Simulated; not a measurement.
Substrate model: Si(100) 2x1 dimer surface, one row of 4 dimers, 5 layers, bottom layer H-capped and fixed, every top atom capped by H; cell 7.7 x 15.3 Å; one H replaced by OH; about 5 Å thick over the host's atoms, 24 atoms held; the lower dihydride is canted and the layers over it are shifted sideways by a few tenths of an Å, alike in all states. Method: PBE-D3(BJ) (plane waves to 420 eV, PAW). k mesh 2 x 1 x 1. The slab states were run without spin polarisation. A thicker slab, a larger cell or a denser mesh can move such energies by a tenth of an eV or more. Barriers come from a climbing-image nudged elastic band between relaxed ends, or a saddle search from its top (force threshold 0.05 eV/Å), without zero-point or thermal terms. The saddle order is not shown. The ends were relaxed from one prepared geometry each.

Step: TMA exchanges a ligand with a surface O-H group and alkane forms. Bonds to break: O(63)-H(64), Al(a0)-C(a1). Bonds to form or keep: O(63)-Al(a0), H(64)-C(a1).

Relaxed start, atoms near the reaction:

| atom | x (Å) | y (Å) | z (Å) |
|---|---|---|---|
| Si(3) | 4.069 | 4.464 | 7.616 |
| Si(7) | 4.699 | 6.372 | 6.395 |
| H(31) | 4.604 | 4.445 | 9.016 |
| Si(32) | 1.629 | 8.309 | 7.542 |
| Si(34) | 4.008 | 8.308 | 7.534 |
| Si(38) | 4.700 | 10.245 | 6.400 |
| H(60) | 1.261 | 8.293 | 8.996 |
| H(62) | 4.601 | 12.146 | 9.018 |
| O(63) | 4.367 | 8.289 | 9.237 |
| H(64) | 3.562 | 8.288 | 9.784 |
| Al(a0) | 5.952 | 8.301 | 10.457 |
| C(a1) | 4.916 | 8.313 | 12.149 |
| H(a2) | 4.279 | 7.421 | 12.274 |
| H(a3) | 5.589 | 8.328 | 13.022 |
| H(a4) | 4.269 | 9.200 | 12.252 |
| C(a5) | 6.820 | 10.003 | 9.916 |
| H(a6) | 6.241 | 10.878 | 10.248 |
| H(a7) | 7.833 | 10.114 | 10.334 |
| H(a8) | 6.930 | 10.092 | 8.821 |
| C(a9) | 6.829 | 6.596 | 9.938 |
| H(a10) | 7.841 | 6.493 | 10.359 |
| H(a11) | 6.252 | 5.723 | 10.279 |
| H(a12) | 6.940 | 6.496 | 8.845 |

Problem. Predict the barrier and the reaction energy of this step.

Solution. Barrier 0.38 eV forward and 1.51 eV back, reaction energy -1.13 eV.

Problem. How long are the bonds that change, at the top of the path?

Solution. 
| pair | start (Å) | top (Å) | end (Å) |
|---|---|---|---|
| O(63)-H(64) | 0.97 | 1.13 | 2.57 |
| O(63)-Al(a0) | 2.00 | 1.92 | 1.72 |
| H(64)-C(a1) | 2.73 | 1.57 | 1.09 |
| Al(a0)-C(a1) | 1.98 | 2.12 | 3.66 |

Here TMA is trimethylaluminium monomer, Al(CH3)3.
